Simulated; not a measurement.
Data:

End structure of a Mg slab with (0001) or (111) faces (9 atoms a cell, 9 planes), at the in-plane lattice given:

```
CELL_PARAMETERS angstrom
      3.20900     0.00000     0.00000
     -1.60450     2.77908     0.00000
      0.00000     0.00000    40.50000
ATOMIC_POSITIONS crystal
  Mg 0.33333 0.66667 0.20016
  Mg 0.66667 0.33333 0.26467
  Mg 0.33333 0.66667 0.32825
  Mg 0.66667 0.33333 0.39154
  Mg 0.33333 0.66667 0.45481
  Mg 0.66667 0.33333 0.51809
  Mg 0.33333 0.66667 0.58138
  Mg 0.66667 0.33333 0.64496
  Mg 0.33333 0.66667 0.70947
```

Set-up: 9 atoms; mesh 12x12x1; 0.1 eV smearing; dipole correction on; single point; on the structure that PBE left under its start's symmetry; no spin, no spin-orbit, no U.

### Question
Predict the work function of the top face from r2SCAN, at the PBE geometry run with an electronic-structure code.

### Answer
3.77 eV
